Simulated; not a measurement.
Base system: CdTe in the zinc blende structure (space group F-43m, No. 216; a = 6.6180 Å). Axes: x, y, z lie along the cube axes.

Level of theory: plane-wave PAW DFT at the PBE level (unnamed code 420 eV), without spin-orbit coupling.

Base values:

| Item | Value |
|---|---|
| Electron mass | 0.053 mₑ (at Γ) |
| Valence-band top at Γ | 0.00, 0.00, 0.00 eV |
| Valley order | Γ 0.59 eV; L along ⟨111⟩ 1.76 eV |

Perturbation: compressive biaxial strain of 2.08 % in the plane normal to [111], as in epitaxy on a mismatched substrate; the out-of-plane cell vector and the atoms relax.

Problem. Estimate the effect on the electron mass, valence-band top at Γ, valley order and ratio −ε⊥/ε∥.

Solution. The electron mass changes from 0.053 mₑ (at Γ) to 0.058 mₑ (at Γ); the valence-band top at Γ (three highest levels, from the VBM) changes from 0.00, 0.00, 0.00 eV to 0.00, 0.00, -0.21 eV; the valley order (the lowest conduction-band minima on the path, energy above the VBM, named in the base's zone) goes from Γ 0.59 eV; L along ⟨111⟩ 1.76 eV to Γ 0.59 eV; L along [1-11] 1.64 eV; L along [111] 1.97 eV; the ratio −ε⊥/ε∥ amounts to 0.78.

Spin-orbit coupling, missing from the scalar runs, can matter with Te. The levels and masses belong to the bands next to the band gap. Masses are band curvatures over ±0.01 Å⁻¹ around the edge. Stability against distortions was not tested.
